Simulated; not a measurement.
Enthalpy of formation of Sb2S3 (model structure, started from the A-La2O3 type, P-3m1, No. 164, 5 atoms in the cell) at several levels of theory

No measured value is used here.

```tsv
level (code)	value (eV/atom)
PBE	-0.220
PBEsol	-0.247
PBE-D3(BJ)	-0.269
```

Density-functional levels without +SOC have no spin–orbit coupling, which shifts binding energies of heavy elements. Each level is taken at its own relaxed cell. The program's density-functional and Hartree–Fock values are scalar-relativistic unless marked +SOC, with PAW data made under PBE.

A model structure was made by putting elements into a prototype or built by hand; it is no filed structure, need not be a known phase, and can be a saddle point held by its symmetry.

The program is an electronic-structure code.
